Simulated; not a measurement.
Here is the system:

```
TiAl
1.0
    2.82407     0.00000     0.00000
    0.00000     2.82407     0.00000
    0.00000     0.00000     4.05438
Ti Al
1 1
Direct
  0.00000   0.00000   0.00000
  0.50000   0.50000   0.50000
```

No spin polarisation.

All numbers come from PBE, PAW, 420 eV (no SOC). Γ-centred 20×20×14 mesh, Fermi–Dirac width 0.1 eV.

Problem. What is the computed stress (xx, yy, zz, yz, xz, xy; compression positive)?

Solution. (0.4, 0.4, 0.9, 0.0, 0.0, 0.0) GPa.

Problem. What band gap does the calculation give?

Solution. Zero.

Problem. Predict the space group.

Solution. P4/mmm (No. 123).

The cells carry an imposed strain or load. Stability against distortions was not tested. All final runs are without spin polarisation. The cell was made from TiAl (space group P4/mmm, No. 123) by this change: uniaxial strain ε_zz = −0.50 %.
